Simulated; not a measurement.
InP under load (space group I-4m2), r2SCAN with spin-orbit coupling, rigid bands run with an electronic-structure code. Condition of this run: uniaxial stress zz = 1 GPa (compression positive) (the target of the relaxation). Band gap 0.97 eV, N_c = 5.88e17 cm⁻³ and N_v = 7.54e18 cm⁻³ at 300 K, conductivity masses along z (a = (0.00, 2.97, 2.90) Å; b = (2.97, 0.00, 2.90) Å; c = (2.97, 2.97, 0.00) Å) of 0.0831 mₑ (electrons) and 0.336 mₑ (holes). Take k_BT = 0.02585 eV.

Problem. A film of it is 8 nm thick, with its normal along the direction named. Estimate the confinement energies in an infinite well.

Solution. ħ²π²/(2m t²) = 0.376 eV·nm²/(m/mₑ × t²) gives 70.7 meV for electrons and 17.5 meV for holes, so the gap would widen to about 1.06 eV. Finite barriers lower this. The hole figure is only rough: the stress splits the valence bands, and the states at the very top are lighter along z than this thermal average, so their confinement energy is larger.

Problem. What thermal injection velocity √(2k_BT/πm) limits a ballistic channel along the direction named?

Solution. 1.87e7 cm/s for electrons and 9.28e6 cm/s for holes, a ratio of √(m_h/m_e) = 2.01, for dilute carriers.

Problem. What built-in voltage has an abrupt junction with N_A = 1e16 and N_D = 1e17 cm⁻³, all dopants ionised?

Solution. V_bi = E_g/e − (k_BT/e) ln(N_c N_v/(N_A N_D)) = 0.97 − 0.02585 × 8.40 = 0.75 V, for the computed gap.

Rigid bands with the computed gap; masses take one relaxation time for all states.
